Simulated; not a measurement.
Take CaO in the rock salt structure (space group Fm-3m, No. 225; a = 4.8308 Å) as the base. Axes: x, y, z lie along the cube axes.

Calculations: PBE (PAW, no spin-orbit coupling).

It is then changed as follows: a pure shear with ε_xy = ε_yx = 0.0029, atoms relaxed at fixed cell.

Q: What does the calculation give for the stress and energy relative to the base after the change?

A: The stress (xx, yy, zz, yz, xz, xy; compression positive) amounts to (0.00, 0.00, 0.00, 0.00, 0.00, -0.44) GPa; the energy is nearly the same.

The cells carry an imposed strain or load. Stability against distortions was not tested.
